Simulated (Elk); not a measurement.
**A short convergence ladder for Mg (P-3m1, 2 atoms in the cell)**

```yaml
crystal:
  lattice:
    - [1.60018, -2.77160, 0.00000]
    - [1.60018, 2.77160, 0.00000]
    - [0.00000, 0.00000, 5.19437]
  atoms:
    - { symbol: Mg, position: [0.33333, 0.66667, 0.25963] }
    - { symbol: Mg, position: [0.66667, 0.33333, 0.75000] }
```

Base method: LDA (PW92), all-electron FP-LAPW, Elk's shipped species files, default APW+lo basis in Elk.

Base settings: xctype = 3; rgkmax = 7; stype = 3; swidth = 0.00367493 Ha; ngridk = 4 4 3.

**The density cutoff**

The mesh stays at the base's, so the ladder's end is converged at best in this setting alone.

Only quantities that move along the ladder and can be compared are tabulated. The gmaxvr shown is the input value: Elk raises it to at least twice the |G+k| cutoff set by rgkmax, so the lowest row most likely ran at a higher cutoff than its label.

| gmaxvr | free energy less the last step's (meV/atom) |
|---|---|
| 5.5 1/bohr | -4.53 |
| 6.4 1/bohr | -3.67 |
| 7.1 1/bohr | -0.31 |
| 7.8 1/bohr | -0.04 |
| 9 1/bohr | 0.25 |
| 10.1 1/bohr | 0.09 |
| 11 1/bohr | 0.08 |
| 12.7 1/bohr | 0.00 |

Coarsest gmaxvr that holds the free energy within 1 meV/atom of the last step, with all finer ones: 7.1 1/bohr; the step before is off by 3.7 meV/atom.

On the base run: the starting cell has typed, rounded lattice constants, without a prior relaxation at this level. Its lattice was rescaled by up to half a per cent. One atom was moved a little off its site on purpose. Values depend on the basis (sphere radii, cutoffs, local orbitals), which need not be converged. Without a gap this mesh is coarse (it stands for a supercell whose shortest vector is 13 Å).

Left out of this page: 1 run of the series outside the window shown, repeating another row's setting, or not comparable.
